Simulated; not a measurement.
Faces of cubic HfO2 (a high-symmetry phase, unstable at 0 K and held by its symmetry) in 1x1 cells, as slabs relaxed from ideal cuts; for each face the lowest of the symmetric, stoichiometric cuts and spin starts that were computed. The slabs keep the symmetry of their cuts; real faces may buckle, or reconstruct in larger cells. No spin-orbit coupling, no Hubbard U.

Level of theory: PBE (plane waves to 420 eV, PAW).

| face | cell area (Å²) | outermost plane spacing of the ideal cut (Å) | γ unrelaxed (J/m²) | γ relaxed (J/m²) | ionisation potential, top face (eV) |
|---|---|---|---|---|---|
| (110) | 18.37 | 1.80 | 2.01 | … | … |
| (111) | 11.25 | 0.74 | 0.92 | 0.87 | … |

Question: Some entries are withheld; supply them.

Answer: 
- (110), γ relaxed (J/m²): 1.33
- (110), ionisation potential, top face (eV): 5.52
- (111), ionisation potential, top face (eV): 6.76
